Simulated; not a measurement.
Step 2 of the relaxation of Zn interstitial in wurtzite GaN, charge +2: positions (Å) and forces (eV/Å). Calculation: PBE, PAW (plane waves to 420 eV). 2×2×2 shifted k-points, no spin polarisation. The relaxation began from host sites, with small random moves. Other starts of this defect can end lower.

```
97
Lattice="9.6554 0.0000 0.0000 0.0000 11.1491 0.0000 0.0000 0.0000 10.4862" Properties=species:S:1:pos:R:3:forces:R:3 pbc="T T T"
Ga    -0.0142     1.8673     5.2872    0.1317    0.0730   -0.0518
Ga    -0.0124     3.7584     2.6064    0.2014    0.3149    0.5444
Ga     1.6559     0.9393     2.7197    1.5471    1.2241    0.5067
Ga     1.5996     4.6455     5.2314    0.1177   -0.0221    0.0920
N     -0.0271     1.8541     1.9516    0.2494   -0.2491    0.5741
N     -0.0056     3.7037     4.5995   -0.0467   -0.0672   -0.3792
N      1.5951     0.9280     4.6246    0.0706    0.0534    0.2574
N      1.6108     4.6387     1.9602   -0.1071   -0.0569   -0.0435
Ga    -0.0005     1.9705    10.4613   -0.1698    1.6682   -1.9043
Ga    -0.0022     3.7334     7.8432   -0.0266    0.2166   -0.0449
Ga     1.6102     0.9373     7.8746   -0.0337    0.0602   -0.3401
Ga     1.6285     4.6757    10.4634    0.0158   -0.0851    0.0670
N     -0.0050     1.8661     7.2533    0.0197   -0.1562   -0.0222
N     -0.0060     3.7923     9.8199    0.0863   -0.5282    0.1577
N      1.6154     0.9535     9.8575   -0.5368   -0.5143    0.2483
N      1.6088     4.6508     7.2030   -0.0968   -0.0134    0.0084
Ga    -0.0104     7.4186     5.2512    0.0550   -0.1040    0.1215
Ga    -0.0262     9.2258     2.6888    0.2193   -1.5742    0.9527
Ga     1.6220     6.4882     2.6229   -0.1635    0.0903    0.0070
Ga     1.6253    10.2192     5.2811   -0.2368   -0.1056   -0.1726
N     -0.0159     7.4037     1.9448    0.2225    0.4277    0.8041
N     -0.0297     9.2893     4.6359    0.4835    0.0891   -0.3170
N      1.5994     6.5013     4.5901   -0.0163    0.0988   -0.0940
N      1.6327    10.2347     1.9881   -0.5599   -0.1651   -0.2071
Ga    -0.0229     7.4125    10.5122    0.4228   -0.0900   -0.6577
Ga    -0.0067     9.2889     7.8555    0.0340   -0.0188   -0.0944
Ga     1.6126     6.5065     7.8481   -0.0541   -0.0327    0.0060
Ga     1.6717    10.1565    10.3804    2.0535   -0.5014   -0.9803
N     -0.0037     7.4383     7.2275    0.0488    0.0608   -0.0847
N      0.0327     9.3062     9.8680   -0.9103   -0.0363    0.0344
N      1.6135     6.5145     9.8202   -0.2682    0.1623    0.1658
N      1.6119    10.2241     7.2466   -0.0690   -0.0009    0.0361
Ga     3.2328     1.8799     5.2645   -0.1116   -0.0565   -0.0159
Ga     3.2224     3.7351     2.6216    0.0586   -0.0173    0.0546
Ga     4.7965     0.9314     2.6318    0.3823    0.1381    0.0295
Ga     4.8256     4.6546     5.2350    0.0122   -0.0861   -0.0154
N      3.2421     1.8795     1.9551   -0.7401   -0.3167    0.4573
N      3.2123     3.7191     4.5914    0.0147   -0.0024   -0.0323
N      4.8264     0.9335     4.5998   -0.0787    0.0076   -0.0867
N      4.8218     4.6558     1.9655   -0.0259    0.0841   -0.0620
Ga     3.2122     1.8591    10.4908    0.5491    0.3869   -0.1554
Ga     3.2109     3.7281     7.8510    0.1006   -0.0557   -0.0201
Ga     4.8277     0.9313     7.8635   -0.0184    0.0388   -0.0107
Ga     4.8222     4.6312    10.4725    0.0061    0.0655    0.0233
N      3.2108     1.8548     7.2306    0.0280    0.0478   -0.0045
N      3.2141     3.7180     9.8205   -0.0770   -0.1879    0.1607
N      4.8290     0.9254     9.8341   -0.0707    0.0025    0.1861
N      4.8268     4.6368     7.2003   -0.0424    0.0441    0.0509
Ga     3.2157     7.4270     5.2273   -0.0010   -0.0565    0.0932
Ga     3.2635     9.2684     2.6087   -0.0204   -0.2689    0.5086
Ga     4.8251     6.5127     2.6147    0.0550   -0.2082    0.0375
Ga     4.8261    10.2283     5.2420    0.0142   -0.0182    0.0035
N      3.2151     7.4323     1.9627   -0.0978    0.0966   -0.0912
N      3.2100     9.2978     4.5949    0.0252   -0.0021   -0.2724
N      4.8266     6.5063     4.5809   -0.0438    0.0605   -0.0351
N      4.8295    10.2223     1.9729   -0.0353    0.2116   -0.2784
Ga     3.2241     7.3933    10.4682    0.0789    0.0383    0.0166
Ga     3.2337     9.2763     7.8341    0.0808   -0.1228   -0.1832
Ga     4.8277     6.4918     7.8457   -0.0693   -0.0086   -0.0813
Ga     4.8210    10.2235    10.4684    0.0360    0.0591    0.0404
N      3.2136     7.4226     7.1985    0.0917    0.1129   -0.0134
N      3.2767     9.2437     9.7988   -0.5645    0.3523    0.3604
N      4.8207     6.4815     9.8156    0.0619    0.0017    0.1241
N      4.8249    10.2293     7.2077    0.0117   -0.0516   -0.0058
Ga     6.4212     1.8733     5.2588   -0.0701    0.0211    0.2085
Ga     6.4143     3.7318     2.6181    0.0327    0.2148    0.1002
Ga     7.9753     0.9987     2.7024   -1.2374    0.3794    0.7398
Ga     8.0367     4.6403     5.2411   -0.0442    0.0189   -0.0492
N      6.4040     1.8951     1.9506    0.2164   -0.5863    0.6993
N      6.4347     3.7091     4.5855   -0.0463    0.0764    0.0148
N      8.0386     0.9266     4.6528    0.0341    0.0927   -0.5313
N      8.0425     4.6351     1.9674   -0.1309    0.0832   -0.1314
Ga     6.4288     1.8624    10.5108   -0.3706    0.4371   -0.5617
Ga     6.4310     3.7228     7.8605    0.0150    0.0082   -0.0604
Ga     8.0386     0.9365     7.8854   -0.0384    0.0197   -0.3773
Ga     8.0251     4.6703    10.4680   -0.0499    0.0941    0.0850
N      6.4360     1.8584     7.2362    0.0167   -0.0018   -0.1049
N      6.4377     3.7303     9.8269    0.0129   -0.3139    0.1756
N      8.0295     0.9513     9.8571    0.4892   -0.5094    0.4201
N      8.0390     4.6496     7.2027    0.0458   -0.0256    0.1237
Ga     6.4298     7.4341     5.2247    0.0377   -0.0994    0.1286
Ga     6.4025     9.2898     2.6174   -0.1481   -0.5409    0.4719
Ga     8.0366     6.4937     2.6300   -0.1254   -0.0880    0.0107
Ga     8.0417    10.2191     5.2726   -0.2381   -0.0228    0.1285
N      6.4361     7.4346     1.9639    0.0790    0.1778    0.0031
N      6.4434     9.3009     4.5975   -0.0457    0.0562   -0.2753
N      8.0451     6.4981     4.5962   -0.0456    0.0460   -0.0961
N      8.0297    10.2204     1.9632    0.4552    0.4907    0.1140
Ga     6.4167     7.3965    10.4734    0.0033   -0.1028    0.0036
Ga     6.4206     9.2797     7.8313   -0.0781   -0.1035   -0.0712
Ga     8.0442     6.5076     7.8436   -0.1132   -0.0357    0.0349
Ga     7.9282    10.1626    10.4371   -0.5996   -0.3505   -1.3032
N      6.4266     7.4278     7.2002    0.0954    0.0575   -0.0197
N      6.3869     9.2423     9.8102    0.1799    0.2795    0.1267
N      8.0505     6.5267     9.8220   -0.2040   -0.0860    0.0492
N      8.0388    10.2237     7.2479    0.0733    0.0366    0.0098
Zn     0.0355    -0.0034     1.1774   -0.4949   -0.2298   -0.0398
```

The cell's energy here lies 0.71 eV above the relaxed end, reached after 6 steps.
